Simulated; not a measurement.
Output of an unnamed-code run (abridged):

```
WARN the atoms were moved onto the symmetric positions of the space group found under crystal.symmetry.tolerance 1.0e-5 (fractional …
WARN dft: RAYON_NUM_THREADS=1 ignored (pool sized by the plan → 1); use --threads N
Pseudopotentials: kind: paw
Pseudopotential: Ru, paw, valence charge 16
Crystal: 4 atoms, lattice volume = 128.975 Å³
Basis set: ecut = 420 eV, 2559 PW (Γ), exchange–correlation on 40×40×288 points (8 copies of the dense FFT grid, shifted against one another)
Bands: 39, of which v1, the nominal top of the filled ones, is band 32 counted from 1 (31 counted from 0)
Symmetry: 12 space group operations
Space group: P-3m1 (ITA 164), of the structure as read, at distance tolerance 5.1e-5 Å
k-points: 21 of 169
Initial density: superposition of atomic densities (neutral atoms: chi_scale 0, normalization atom), corrected by the library's trained network
Initial wavefunctions: pseudopotential atomic-orbital guess
Eigensolver: davidson
Functional: x = pbe(κ = 0.804, μ = 0.2195149727645171), c = pbe(β = 0.06672455060314922)
SCF iter   1: F=—  HF=-23512.721168 eV  |F-HF|=—  |Δ(HF+E_count)|=         —  Δρ=8.00e-3  dr2=3.10e-1  ethr=1.77e-3  ⟨swp⟩=7.5  Hψ=3560  notcnv=0
all-band conjugate gradients solve this SCF's bands
preconditioner: auto → LDOS
SCF iter   2: F=—  HF=-23512.719463 eV  |F-HF|=—  |Δ(HF+E_count)|=   1.70e-3  Δρ=2.31e-3  dr2=1.05e-2  ethr=4.85e-4  ⟨swp⟩=1.2  Hψ=997  notcnv=0
SCF iter   3: F=—  HF=-23512.718514 eV  |F-HF|=—  |Δ(HF+E_count)|=   9.49e-4  Δρ=6.51e-4  dr2=7.72e-4  ethr=1.64e-5  ⟨swp⟩=2.4  Hψ=1367  notcnv=0
SCF iter   4: F=—  HF=-23512.718477 eV  |F-HF|=—  |Δ(HF+E_count)|=   3.70e-5  Δρ=1.82e-4  dr2=1.84e-4  ethr=1.21e-6  ⟨swp⟩=2.3  Hψ=1315  notcnv=0
SCF iter   5: F=—  HF=-23512.718456 eV  |F-HF|=—  |Δ(HF+E_count)|=   2.17e-5  Δρ=8.32e-5  dr2=1.92e-5  ethr=2.87e-7  ⟨swp⟩=2.7  Hψ=1369  notcnv=0
SCF iter   6: F=—  HF=-23512.718398 eV  |F-HF|=—  |Δ(HF+E_count)|=   5.75e-5  Δρ=2.98e-5  dr2=1.68e-6  ethr=3.00e-8  ⟨swp⟩=2.4  Hψ=1293  notcnv=0
SCF iter   7: F=—  HF=-23512.718398 eV  |F-HF|=—  |Δ(HF+E_count)|=   3.64e-8  Δρ=1.04e-5  dr2=1.42e-7  ethr=2.62e-9  ⟨swp⟩=2.7  Hψ=1487  notcnv=0
SCF iter   8: F=-23512.718398 eV  HF=-23512.718398 eV  |F-HF|=1.92e-8  |Δ(HF+E_count)|=   2.51e-7  Δρ=3.09e-6  dr2=1.15e-8  ethr=1.56e-10  ⟨swp⟩=7.6  Hψ=3650  notcnv=0
SCF 1 converged in 8 iterations: F = -23512.718398 eV  dr2 = 1.15e-8
SCF converged after 8 iterations
Free energy (F): -23512.718398 eV
Harris-Foulkes:  -23512.718398 eV  (|F-HF|=1.92e-8)
Internal energy: -23512.557811 eV  (E = F + TS)
E sigma→0 (E₀):  -23512.638104 eV
Entropy (-TS):   -0.160588 eV (-40.147 meV/atom)
Fermi energy:    7.038954 eV
--- Per-component energies (eV) ---
  E_band       = -1255.323152
  E_kinetic    = 2052.944645
  E_local      = -74434.772773  (includes V_loc(G=0)·N_el)
  E_nonlocal   = 1374.206174
  E_hartree    = 35796.258772
  E_xc         = -758.987062
  E_vxc        = -952.444677  (∫ρ·V_xc dr)
  E_paw        = -13843.573570  (= ΣΔE_a)
  E_vpaw       = -887.773409  (= ΣTr[D̂ρ^β])
  E_aug_tail   = -0.000779  (compensation charges beyond the density's cutoff)
  E_ewald      = 26301.366783
  E_smearing   = -0.160588  (= −TS)
  E_closure    = -0.000000  (closes the sum)
  Σ components = -23512.718398   (vs F -23512.718398, Δ=0.00e0)
--- Forces (eV/Å), atoms counted from 1 ---
  atom   1  Ru     0.00000000     0.00000000     0.46036552
  atom   2  Ru     0.00000000    -0.00000000    -0.58371198
  atom   3  Ru    -0.00000000     0.00000000     0.58371198
  atom   4  Ru    -0.00000000     0.00000000    -0.46036552
  max |Σ_I F_I| component: 4.05e-18 eV/Å
--- Stress (GPa, compression-positive) ---
       -2.114389       0.000000       0.000000
        0.000000      -2.114389      -0.000000
        0.000000      -0.000000      -2.113277
  P = ⅓ Tr σ = -2.1140 GPa (-21.140 kbar)
  The stress holds the Pulay correction. Without it, at fixed plane waves, as pw.x and ABINIT print it: P = -2.1438 GPa
--- Band table (eV; the first three rows and the last of 21) ---
  k-point 0: bands = ["-66.1781", "-66.0733", "-65.6697", "-65.6681", "-36.5353", "-36.0739", "-35.7285", "-35.7285", "-35.6415", "-35.6415", "-35.5792", "-35.4535", "-35.2367", "-35.2367", "-35.2358", "-35.2358", "-0.4695", "0.7202", "1.1438", [...]
  k-point 1: bands = ["-66.1703", "-66.0682", "-65.6638", "-65.6624", "-36.5203", "-36.0771", "-35.7630", "-35.7415", "-35.7072", "-35.6501", "-35.5543", "-35.4603", "-35.2786", "-35.2757", "-35.2466", "-35.2456", "-0.2573", "0.9210", "1.3234", [...]
  k-point 2: bands = ["-66.1486", "-66.0541", "-65.6476", "-65.6465", "-36.4787", "-36.1026", "-35.8564", "-35.8285", "-35.7767", "-35.6746", "-35.5325", "-35.4867", "-35.3948", "-35.3737", "-35.2740", "-35.2726", "0.3161", "1.4256", "1.7470", [...]
  k-point 20: bands = ["-66.0042", "-65.9939", "-65.5554", "-65.5554", "-36.3835", "-36.3675", "-36.2771", "-36.1135", "-36.0378", "-36.0114", "-35.7571", "-35.7400", "-35.6541", "-35.6366", "-35.5156", "-35.5027", "1.7536", "2.3652", "2.4947", [...]
```

The structure:

```xyz
4
Lattice="2.7019 0.0000 0.0000 -1.3509 2.3399 0.0000 0.0000 0.0000 20.4007" Properties=species:S:1:pos:R:3 pbc="T T T"
Ru     1.3509     0.7800     7.0000
Ru     0.0000     1.5599     9.1336
Ru     1.3509     0.7800    11.2672
Ru     0.0000     1.5599    13.4007
```

Reconstruct the input of this run.

Other spellings and defaults could give the same log, and not every line can be read from it. The input that was run (DFT, PBE, plane waves, default PAW files):

Unnamed-code input:
```yaml
# Ru
crystal:
  lattice:
    - [2.701870, 0.000000, 0.000000]
    - [-1.350935, 2.339888, 0.000000]
    - [0.000000, 0.000000, 20.400701]
  atoms:
    - { symbol: Ru, position_ang: [1.350936, 0.779962, 6.999991] }
    - { symbol: Ru, position_ang: [-0.000001, 1.559926, 9.133598] }
    - { symbol: Ru, position_ang: [1.350936, 0.779962, 11.267205] }
    - { symbol: Ru, position_ang: [-0.000001, 1.559926, 13.400710] }
basis:
  ecutwfc: 420.0 eV
kpoints:
  mp_grid: { grid: [13, 13, 1] }
hamiltonian:
  xc: pbe
  pseudopotentials: { kind: paw }
scf:
  occupations: { method: fermi_dirac, width: 0.1 eV }
output:
  forces: true
  eigenvalues: true
  stress: true
```

The starting cell has typed, rounded lattice constants, without a prior relaxation at this level. The slab is cut from that crystal, and its faces are unrelaxed. Its lattice was rescaled by up to half a per cent. Spin polarisation is off.

The unnamed code is a quantum-chemistry and plane-wave program.
